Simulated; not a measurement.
```xyz
40
Lattice="4.0507 0.0000 0.0000 0.0000 4.0507 0.0000 0.0000 0.0000 33.5900" Properties=species:S:1:pos:R:3 pbc="T T T"
Sr     0.0000     0.0000    -0.0017
O      2.0254     2.0254    -0.0122
Sn     2.0254     2.0254     2.0575
O      2.0254     0.0000     2.0601
O      0.0000     2.0254     2.0601
Sr     0.0000     0.0000     4.1284
O      2.0254     2.0254     4.1272
Sn     2.0254     2.0254     6.1964
O      2.0254     0.0000     6.1964
O      0.0000     2.0254     6.1964
Sr     0.0000     0.0000     8.2645
O      2.0254     2.0254     8.2656
Sn     2.0254     2.0254    10.3353
O      2.0254     0.0000    10.3327
O      0.0000     2.0254    10.3327
Sr     0.0000     0.0000    12.3945
O      2.0254     2.0254    12.4050
Sn     2.0254     2.0254    14.4765
O      2.0254     0.0000    14.4384
O      0.0000     2.0254    14.4384
Ba     0.0000     0.0000    16.5907
O      2.0254     2.0254    16.6029
Sn     2.0254     2.0254    18.7313
O      2.0254     0.0000    18.7279
O      0.0000     2.0254    18.7279
Ba     0.0000     0.0000    20.8600
O      2.0254     2.0254    20.8611
Sn     2.0254     2.0254    22.9914
O      2.0254     0.0000    22.9914
O      0.0000     2.0254    22.9914
Ba     0.0000     0.0000    25.1229
O      2.0254     2.0254    25.1218
Sn     2.0254     2.0254    27.2516
O      2.0254     0.0000    27.2550
O      0.0000     2.0254    27.2550
Ba     0.0000     0.0000    29.3921
O      2.0254     2.0254    29.3799
Sn     2.0254     2.0254    31.5064
O      2.0254     0.0000    31.5444
O      0.0000     2.0254    31.5444
```

The numbers are results of PBE (plane waves to 420 eV, PAW), not measurements. Spin–orbit coupling is left out. Its k-point mesh 8×8×1, Fermi–Dirac width 0.01 eV.

This cell holds two materials in layers. Name them, and give its gap and the valence-band offset between them.

A (001) superlattice of 4 unit cells of SrSnO3 and 4 of BaSnO3 (both in the cubic perovskite type), in-plane lattice that of BaSnO3 strained by -3 %; the cell holds Sr4O24Sn8Ba4 (SrSnO3 held in this type, which need not be the stable form; untilted and non-polar, as the cell's symmetry holds it, where a distortion can lie lower). Offsets are the edge of BaSnO3 less that of SrSnO3.
- strain of bulk SrSnO3 held on this lattice, in plane and along the normal: -1.37 %, then +0.78 %
- strain of bulk BaSnO3 held on this lattice, in plane and along the normal: -3.00 %, then +2.05 %
- PBE gap of the superlattice over the mesh and listed points off it: 0.94 eV
- valence offset, BaSnO3 less SrSnO3 (PBE): -0.24 eV
